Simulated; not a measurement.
## Ge2Sb2Te5 (P-3m1, No. 164, 9 atoms in the cell; start mp-3534)

Level of theory: r²SCAN+rVV10 (PAW).

Settings: plane-wave cutoff 500 eV, 12×12×4 k mesh (along the axes of the cell as run), Fermi–Dirac smearing 0.05 eV, scalar-relativistic PAW data made under PBE.

Cell (relaxed at this level):

```xyz
9
Lattice="4.2134 0.0000 0.0000 -2.1067 3.6489 0.0000 0.0000 0.0000 17.6953" Properties=species:S:1:pos:R:3 pbc="T T T"
Ge     0.0000     0.0000     5.9196
Ge     0.0000     0.0000    11.7757
Sb     0.0000     2.4326     2.0143
Sb     2.1067     1.2163    15.6810
Te     0.0000     0.0000     0.0000
Te     0.0000     2.4326    13.9389
Te     2.1067     1.2163     3.7565
Te     0.0000     2.4326     7.3215
Te     2.1067     1.2163    10.3738
```

For Ge2Sb2Te5 (P-3m1, No. 164, 9 atoms in the cell; start mp-3534), the band gap is zero (no gap). The layers of this cell run Te–Ge–Te–Sb–Te–Sb–Te–Ge–Te (the Petrov order), with the Ge layers nearest the van der Waals gap. The Kooi order, with the Sb layers there, is a different structure with the same space group, and this result doesn't carry over to it.

Note: the relaxation could not lower the start's symmetry, so the cell can be a saddle point above a distorted one.

Spin–orbit coupling is not included.

Computed values are for the static lattice.

A start named mp-… is a Materials Project structure, which need not be a measured phase.
